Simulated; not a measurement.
Model: Si(100) 2x1 dimer surface, one row of 4 dimers, 5 layers, bottom layer H-capped and fixed, every top atom capped by H; cell 7.7 x 15.3 Å; two neighbouring H replaced by OH; about 5 Å thick over the host's atoms, 24 atoms held; the lower dihydride is canted and the layers over it are shifted sideways by a few tenths of an Å, alike in all states. The numbers are results of PBE-D3(BJ) (plane waves to 420 eV, PAW), not measurements. k mesh 2 x 1 x 1. The slab states were run without spin polarisation. A thicker slab, a larger cell or a denser mesh can move such energies by a tenth of an eV or more. All energies are electronic energies at 0 K, without vibrations. Each state was relaxed from one prepared geometry.

End state of this step: H2O attacks the fragment of SiF4 (once exchanged) and HF forms. Atoms near the product:

```csv
atom,x (Å),y (Å),z (Å)
H(30),8.794,4.458,9.020
H(31),4.622,4.466,9.013
O(62),4.649,8.259,9.139
O(64),8.795,8.314,9.200
H(65),8.277,9.094,9.458
Si(a0),5.345,8.930,10.397
F(a2),6.682,5.277,10.487
F(a3),6.506,9.955,9.971
F(a4),4.347,9.787,11.289
O(b0),6.000,7.726,11.302
H(b1),6.442,6.161,10.744
H(b2),6.439,7.960,12.133
```

Q: What energy does it take to move HF into the gas, one a cell, with the surface relaxed behind it, and what are its closest contacts before it leaves?

A: 0.36 eV. Its closest contacts to the rest of the cell: H(b1)...O(b0) 1.72 Å, H(b1)...H(b2) 2.27 Å, F(a2)...H(31) 2.66 Å.
